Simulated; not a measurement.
zinc blende CdTe, (001) cell, strained to InSb -2.0% (held in plane at the lattice of InSb strained by -2 %): strain -1.64 and -1.64 % in plane, +2.13 % along the normal after relaxing.

```xyz
4
Lattice="4.6025 0.0000 0.0000 0.0000 4.6025 0.0000 0.0000 0.0000 6.7582" Properties=species:S:1:pos:R:3 pbc="T T T"
Cd     0.0000     0.0000     0.0000
Te     2.3013     0.0000     1.6896
Cd     2.3013     2.3013     3.3791
Te     0.0000     2.3013     5.0687
```

Methods: PBE (plane waves to 420 eV, PAW); r2SCAN (plane waves to 500 eV, PAW); PBE with spin-orbit coupling (plane waves to 420 eV, PAW); HSE06 (plane waves to 420 eV, PAW); HSE06 with spin-orbit coupling (plane waves to 420 eV, PAW). Geometries and values that name no level are of the first. Values not marked SOC have no spin–orbit coupling. Its k-point mesh 7×7×5, Fermi–Dirac width 0.01 eV. HSE06 ran on meshes of its own (4×4×3); its edges and gaps are taken over the mesh and over extra points off it, mostly where PBE has its edges.

All levels ran on one geometry.

| level | mesh | gap (eV) | valence edge over the mean potential (eV) | conduction edge (eV) |
|---|---|---|---|---|
| PBE | 7×7×5 | 0.57 | -0.06 | 0.52 |
| r2SCAN | 7×7×5 | 1.07 | -0.31 | 0.76 |
| HSE06 | 4×4×3 | ___ | ___ | ___ |
| PBE+SOC | 7×7×5 | 0.31 | 0.21 | 0.52 |
| HSE06+SOC | 4×4×3 | ___ | ___ | ___ |

Task: Fill in the missing entries.

Result: 
- HSE06, gap (eV): 1.42
- HSE06, valence edge over the mean potential (eV): -0.54
- HSE06, conduction edge (eV): 0.88
- HSE06+SOC, gap (eV): 1.12
- HSE06+SOC, valence edge over the mean potential (eV): -0.23
- HSE06+SOC, conduction edge (eV): 0.89
